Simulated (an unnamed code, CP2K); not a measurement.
An unnamed-code input for a self-consistent single point of SrAlGeH (P3m1, 4 atoms in the cell) (DFT, PBEsol, plane waves, PAW files made with PBE):

Unnamed-code input:
```yaml
# SrAlGeH
crystal:
  lattice:
    - [4.180474, 0.000000, 0.000000]
    - [-2.090237, 3.620397, 0.000000]
    - [0.000000, 0.000000, 4.867925]
  atoms:
    - { symbol: Sr, position: [0.333333, 0.666667, 0.004600] }
    - { symbol: Al, position: [0.000000, 0.000000, 0.458050] }
    - { symbol: Ge, position: [0.666667, 0.333333, 0.561300] }
    - { symbol: H, position: [0.000000, 0.000000, 0.105250] }
kpoints:
  mp_grid: { grid: [5, 5, 4] }
hamiltonian:
  xc: pbesol
  pseudopotentials: { paw: { folder: ./paw }, kind: paw }
scf:
  occupations: { method: fermi_dirac, width: 0.01 }
output:
  forces: true
  eigenvalues: true
  stress: true
```

Task: Write the same calculation as an input for CP2K.

Result: One input that does it (others would too):

```
&GLOBAL
  PROJECT scf
  RUN_TYPE ENERGY_FORCE
  PRINT_LEVEL MEDIUM
&END GLOBAL
&FORCE_EVAL
  METHOD Quickstep
  STRESS_TENSOR ANALYTICAL
  &DFT
    BASIS_SET_FILE_NAME BASIS_MOLOPT
    POTENTIAL_FILE_NAME GTH_POTENTIALS
    &QS
      METHOD GPW
      EPS_DEFAULT 1E-10
    &END QS
    &MGRID
      CUTOFF 500
      REL_CUTOFF 60
      NGRIDS 5
    &END MGRID
    &SCF
      SCF_GUESS ATOMIC
      EPS_SCF 1E-6
      MAX_SCF 100
      ADDED_MOS 4
      &DIAGONALIZATION
        ALGORITHM STANDARD
      &END DIAGONALIZATION
      &MIXING
        METHOD BROYDEN_MIXING
        ALPHA 0.3
        NBUFFER 8
      &END MIXING
      &SMEAR ON
        METHOD FERMI_DIRAC
        ELECTRONIC_TEMPERATURE [K] 116.05
      &END SMEAR
    &END SCF
    &KPOINTS
      SCHEME MONKHORST-PACK 5 5 4
      GAMMA_CENTERED T
    &END KPOINTS
    &XC
      &XC_FUNCTIONAL
        &PBE
          PARAMETRIZATION PBESOL
        &END PBE
      &END XC_FUNCTIONAL
    &END XC
    &PRINT
      &MO
        EIGENVALUES T
        OCCUPATION_NUMBERS T
        NDIGITS 8
        FILENAME mo
        &EACH
          QS_SCF 0
        &END EACH
        ADD_LAST NUMERIC
      &END MO
      &MULLIKEN ON
      &END MULLIKEN
    &END PRINT
  &END DFT
  &SUBSYS
    &CELL
      ABC 4.18047400 4.18047427 4.86792500
      ALPHA_BETA_GAMMA 90.00000000 90.00000000 119.99999783
      PERIODIC XYZ
    &END CELL
    &COORD
      Sr      -0.00000209     2.41359921     0.02239245
      Al       0.00000000     0.00000000     2.22975305
      Ge       2.09023909     1.20679779     2.73236630
      H        0.00000000     0.00000000     0.51234911
    &END COORD
    &KIND Sr
      BASIS_SET DZVP-MOLOPT-SR-GTH
      POTENTIAL GTH-PBE-q10
    &END KIND
    &KIND Al
      BASIS_SET DZVP-MOLOPT-SR-GTH
      POTENTIAL GTH-PBE-q3
    &END KIND
    &KIND Ge
      BASIS_SET DZVP-MOLOPT-SR-GTH
      POTENTIAL GTH-PBE-q4
    &END KIND
    &KIND H
      BASIS_SET DZVP-MOLOPT-SR-GTH
      POTENTIAL GTH-PBE-q1
    &END KIND
  &END SUBSYS
  &PRINT
    &FORCES ON
    &END FORCES
    &STRESS_TENSOR ON
    &END STRESS_TENSOR
  &END PRINT
&END FORCE_EVAL
```

Basis settings and potentials, where a program has them, do not carry over. This input uses DFT PBEsol, GPW, DZVP-MOLOPT-SR-GTH basis, GTH-PBE potentials (GTH_POTENTIALS).

The starting cell comes from a database of computed structures (which also holds hypothetical and non-ambient phases and stackings), without a prior relaxation at this level. For this run, on top of that: lattice scaled by 0.98.
